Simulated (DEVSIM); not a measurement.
Structure: Ti/Ta2O5/p-Ge capacitor, at 400 K.

| layer (left to right) | material | thickness (nm) | Na (cm⁻³) |
|---|---|---|---|
| 1 | Ta2O5 | 8.70 | - |
| 2 | Ge | 4400 | 1.8e16 |

Metal gate on the left, work function 4.33 eV. Fixed charge at the semiconductor interface 0 cm⁻² (in units of +e); interface traps 8.2e10 cm⁻² eV⁻¹, uniform in energy, neutral level at 0.5 of the gap above the valence band.

Constants are typed, rounded textbook-type inputs, not results; the design itself was drawn at random and stands for no fabricated device. Values at 300 K; Nc and Nv go as T^1.5, mobilities as T to minus their exponent, the gap by Varshni's rule with the affinity fixed.

```tsv
parameter	Ta2O5	Ge
gap (eV)	4.4	0.664
affinity (eV)	3.3	4
permittivity	24	16
Nc (cm⁻³)	-	1.04e19
Nv (cm⁻³)	-	6e18
Varshni α (eV/K)	-	0.000477
Varshni β (K)	-	235
```

DEVSIM, 1D Poisson equation in equilibrium, Boltzmann statistics, complete ionisation; no quantum confinement or tunnelling. Metal contacts follow the ideal Schottky-Mott rule: no Fermi-level pinning, no interface dipoles.

The temperature was swept, all else fixed.

```tsv
temperature (K)	minimum of the low-frequency capacitance (μF/cm²)	flat-band voltage (V)	threshold voltage (band bending 2φF) (V)
250	0.0900	-0.23	0.22
300	0.104	-0.18	0.19
350	0.130	-0.13	0.15
400	[?]	-0.08	[?]
450	0.262	-0.03	0.08
500	0.399	0.01	0.05
```

### Question
Complete the blanks.

### Answer

- 400, minimum of the low-frequency capacitance (μF/cm²): 0.173
- 400, threshold voltage (band bending 2φF) (V): 0.11
